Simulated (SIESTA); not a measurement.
# Convergence study of shifted k-point meshes for BAs (R3m, 2 atoms in the cell)

```xyz
2
Lattice="0.0000 2.3828 2.3828 2.3828 0.0000 2.3828 2.3828 2.3828 0.0000" Properties=species:S:1:pos:R:3 pbc="T T T"
B      0.0289     0.0289     0.0289
As     1.1914     1.1914     1.1914
```

Computed with GGA PBE, numerical atomic orbitals DZP, PseudoDojo PBE standard norm-conserving potentials (rewritten from UPF to PSML) in SIESTA 5.4.2.

Base settings: XC.functional = GGA; XC.authors = PBE; potentials = PseudoDojo PBE standard; PAO.BasisSize = DZP; PAO.EnergyShift = 0.005 Ry; MeshCutoff = 400 Ry; kgrid.MonkhorstPack = 4 4 4; OccupationFunction = FD; ElectronicTemperature = 20 meV; MaxSCFIterations = 150.

Shifted meshes do not hold Γ, so a gap read on them misses any band edge there.

Only quantities that move along the ladder and can be compared are tabulated.

The starting cell has typed, rounded lattice constants, without a prior relaxation at this level. Its lattice was rescaled by up to half a per cent. One atom was moved a little off its site on purpose. Values carry the incompleteness of an atom-centred basis. In the base run, with a pressure of about 8 GPa the cell is away from its equilibrium volume at this level.

| kgrid.MonkhorstPack | free energy less the last step's (meV/atom) | pressure (GPa) | largest difference of a force vector from the last step's (eV/Å) | gap on the mesh (eV) |
|---|---|---|---|---|
| 2 2 2 shifted by 0.5 0.5 0.5 | 74.64 | 8.50 | 0.272 | 3.844 |
| 3 3 3 shifted by 0.5 0.5 0.5 | 8.06 | 8.13 | 0.012 | 2.802 |
| 4 4 4 shifted by 0.5 0.5 0.5 | 1.51 | 8.19 | 0.018 | 2.336 |
| 5 5 5 shifted by 0.5 0.5 0.5 | 0.71 | 8.15 | 0.019 | 2.059 |
| 6 6 6 shifted by 0.5 0.5 0.5 | 0.33 | 8.14 | 0.011 | 1.851 |
| 7 7 7 shifted by 0.5 0.5 0.5 | 0.16 | 8.15 | 0.006 | 1.727 |
| 8 8 8 shifted by 0.5 0.5 0.5 | 0.09 | 8.15 | 0.003 | 1.599 |
| 9 9 9 shifted by 0.5 0.5 0.5 | 0.04 | 8.15 | 0.002 | 1.534 |
| 10 10 10 shifted by 0.5 0.5 0.5 | 0.02 | 8.15 | 0.001 | 1.493 |
| 11 11 11 shifted by 0.5 0.5 0.5 | 0.01 | 8.15 | 0.000 | 1.421 |
| 13 13 13 shifted by 0.5 0.5 0.5 | 0.00 | 8.15 | 0.000 | 1.370 |
| 14 14 14 shifted by 0.5 0.5 0.5 | 0.00 | 8.15 | 0.000 | 1.345 |
| 15 15 15 shifted by 0.5 0.5 0.5 | 0.00 | 8.15 | 0.000 | 1.344 |
| 17 17 17 shifted by 0.5 0.5 0.5 | 0.00 | 8.15 | 0.000 | 1.307 |
| 19 19 19 shifted by 0.5 0.5 0.5 | 0.00 | 8.15 | 0.000 | 1.282 |
| 23 23 23 shifted by 0.5 0.5 0.5 | 0.00 | 8.15 | 0.000 | 1.265 |
| 26 26 26 shifted by 0.5 0.5 0.5 | 0.00 | 8.15 | 0.000 | 1.250 |

Coarsest kgrid.MonkhorstPack that holds the forces within 0.01 eV/Å of the last step, with all finer ones: 7 7 7 shifted by 0.5 0.5 0.5; the step before is off by 0.011 eV/Å.

Coarsest kgrid.MonkhorstPack that holds the pressure within 0.2 GPa of the last step, with all finer ones: 3 3 3 shifted by 0.5 0.5 0.5; the step before is off by 0.35 GPa.
